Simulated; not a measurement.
ZnCl2 (P4₂/nmc, No. 137) was calculated with PBE-D4 (plane waves, PAW).

Settings: plane-wave cutoff 500 eV, scalar-relativistic PAW data made under PBE.

Computed at the level's own relaxed cell.

Predict the equilibrium volume per atom, lattice parameter a and lattice parameter c.


- equilibrium volume per atom: 24.35 Å³/atom
- lattice parameter a: 3.681 Å
- lattice parameter c: 10.780 Å

The program is an electronic-structure code.
